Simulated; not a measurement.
Starting structure for a constructed model of the (100) surface of fcc Cu, p(2x2) layer of Bi, one a cell, on the site that continues the host's stacking (bottom of the slab: a bare face, its two planes held).

```xyz
25
Lattice="5.1336 0.0000 0.0000 0.0000 5.1336 0.0000 0.0000 0.0000 27.5000" Properties=species:S:1:pos:R:3 pbc="T T T"
Cu     1.2834     1.2834     8.0688
Cu     1.2834     3.8502     8.0688
Cu     3.8502     1.2834     8.0688
Cu     3.8502     3.8502     8.0688
Cu     2.5668     2.5668     9.8838
Cu     2.5668     0.0000     9.8838
Cu     0.0000     2.5668     9.8838
Cu     0.0000     0.0000     9.8838
Cu     3.8502     3.8502    11.6988
Cu     3.8502     1.2834    11.6988
Cu     1.2834     3.8502    11.6988
Cu     1.2834     1.2834    11.6988
Cu     0.0000     0.0000    13.5138
Cu     0.0000     2.5668    13.5138
Cu     2.5668     0.0000    13.5138
Cu     2.5668     2.5668    13.5138
Cu     1.2834     1.2834    15.3288
Cu     1.2834     3.8502    15.3288
Cu     3.8502     1.2834    15.3288
Cu     3.8502     3.8502    15.3288
Cu     2.5668     2.5668    17.1438
Cu     2.5668     0.0000    17.1438
Cu     0.0000     2.5668    17.1438
Cu     0.0000     0.0000    17.1438
Bi     3.8502     3.8502    19.4312
```

Method: PBE (plane waves to 420 eV, PAW).

Slab: 25 atoms, 11.4 Å thick at the start; k 8x8x1, smearing 0.1 eV, dipole-corrected; 8 atoms held, the rest relaxed; symmetry of the start imposed; no spin, no spin-orbit, no U. Held atoms (counted from 1): 1, 2, 3, 4, 5, 6, 7, 8.

Task: Which atoms move most when this structure relaxes, how far, and what energy is gained?

Result: the energy falls by 0.37 eV. It is one candidate, not shown to be the stable structure of the face. Moves over a fifth of the largest (Å, atoms counted from 1):

```tsv
atom	Δx	Δy	Δz
Bi25	0.00	0.00	-0.38
```

Path of the relaxation:

| step | E − E_final (eV) | largest force component (eV/Å) |
|---|---|---|
| 1 | 0.371 | 1.800 |
| 2 | 0.076 | 0.844 |
| 3 | 0.027 | 0.571 |
| 4 | 0.001 | 0.039 |
| 5 | 0.001 | 0.038 |
| 6 | 0.001 | 0.046 |
| 7 | 0.000 | 0.014 |
| 8 | 0.000 | 0.014 |
